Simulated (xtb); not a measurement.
xtb 6.7.1, GFN2-xTB: W(NtBu)2(Me)(SH) (CC(C)(C)[N]=[W]([CH3])([SH])=[N]C(C)(C)C), 35 atoms. The geometry is a generated start, not checked to be a minimum at this level.

```json
{
  "method": "GFN2-xTB",
  "--acc": "1 (default)",
  "--etemp (K)": "300 (default)",
  "detailed input (--input)": "none: ANC optimiser, Lindh (1995) Hessian, microcycle=20, maxdispl=1.0, hlow=0.01 (default)",
  "basis_functions": "86",
  "valence_electrons": "80"
}
```

Charge 0 and multiplicity 1 are set for this test and not shown to be the ground state.

The structure is relaxed from this start with --opt LEVEL for the levels crude, sloppy, loose, lax, normal, tight, vtight, extreme, once each. Up to the end of the extreme run atoms move by at most 0.63 Å along an axis.

Q: Which level is enough to come within 1 meV of the tightest end point?

A: tight: 34 cycles against 68, ending 0.47 meV above.

```
level    cycles  energy above the extreme run (meV)  gradient norm (eV/Å)
-------  ------  ----------------------------------  --------------------
crude         1                                  13                  0.11
sloppy        1                                  13                  0.11
loose         1                                  13                  0.11
lax           1                                  13                  0.11
normal       22                                 2.1                 0.043
tight        34                                0.47                 0.035
vtight       68                          under 0.01                0.0017
extreme      68                                   —                0.0017
```
